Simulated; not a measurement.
Take InAs in the zinc blende structure (space group F-43m, No. 216; a = 6.187 Å) as the base. Axes: x, y, z lie along the cube axes.

All numbers come from PBE/PAW, scalar-relativistic without spin-orbit coupling, earlier PAW set.

Strains are applied to the cell and any free atomic positions relax; under biaxial strain the out-of-plane vector relaxes too; under stress the whole cell relaxes.

One change was made to it. Results:

The energy rises by 17 meV/atom; the volume per atom decreases by 1.20 Å³ (29.60 Å³ → 28.40 Å³).

Q: What was done to the base?
A. biaxial strain −2.84 %, plane normal [110], relaxed out of plane
B. biaxial strain −2.87 %, plane normal [111], relaxed out of plane
C. uniaxial stress, 5 GPa tension along x
D. strain tensor (xx, yy, zz, yz, xz, xy) = (−1.34, −1.48, +2.19, −0.43, −2.10, +1.98) %
E. biaxial strain −0.84 %, plane normal [001], relaxed out of plane

A: B, biaxial strain −2.87 %, plane normal [111], relaxed out of plane. For comparison, the energy relative to the base in the other runs: biaxial strain −0.84 %, plane normal [001], relaxed out of plane gives +0.9 meV/atom; biaxial strain −2.84 %, plane normal [110], relaxed out of plane gives +15 meV/atom; uniaxial stress, 5 GPa tension along x gives +42 meV/atom; strain tensor (xx, yy, zz, yz, xz, xy) = (−1.34, −1.48, +2.19, −0.43, −2.10, +1.98) % gives +14 meV/atom.

A case with no gap was solved on a k-mesh chosen for an insulator, which is coarse for it. Stability under load was not tested beyond the relaxation. All final runs are without spin polarisation.
